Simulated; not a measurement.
Start of a relaxation of In-slab on MoSSe (a run towards one local minimum of the spacing) (MoSSe trigonal-prismatic (1H); facing atoms over hollows or bridges; layers strained to one cell):

```xyz
7
Lattice="3.2171 0.0000 0.0000 -1.6086 2.7861 0.0000 0.0000 0.0000 32.2910" Properties=species:S:1:pos:R:3 pbc="T T T"
S      1.6086     0.9287     9.0000
Mo     0.0000     1.8574    10.5300
Se     1.6086     0.9287    12.2500
In     0.0000     1.8574    15.1500
In     0.0000     0.0000    17.8636
In     1.6086     0.9287    20.5771
In     0.0000     1.8574    23.2906
```

Computed with PBE+D3(BJ) (plane waves to 420 eV, PAW). Spin–orbit coupling is left out; the runs are not spin-polarised. Its k-point mesh 15×15×1, Fermi–Dirac width 0.05 eV. A dipole correction is on.

Held fixed: the whole cell; x and y of atoms 6, 7 are held; free forces relaxed under 0.012 eV/Å.

Problem. What does it relax into, and how much energy is released?

Solution. The energy falls by 0.016 eV, and the end has space group P3m1, which the start had and the run cannot lower; the largest move of an atom within the cell is 0.132 Å (In7).

```xyz
7
Lattice="3.2171 0.0000 0.0000 -1.6086 2.7861 0.0000 0.0000 0.0000 32.2910" Properties=species:S:1:pos:R:3 pbc="T T T"
S      1.6086     0.9287     8.8856
Mo     0.0000     1.8574    10.4180
Se     1.6086     0.9287    12.1354
In     0.0000     1.8574    15.1803
In     0.0000     0.0000    17.9693
In     1.6086     0.9287    20.6503
In     0.0000     1.8574    23.4224
```
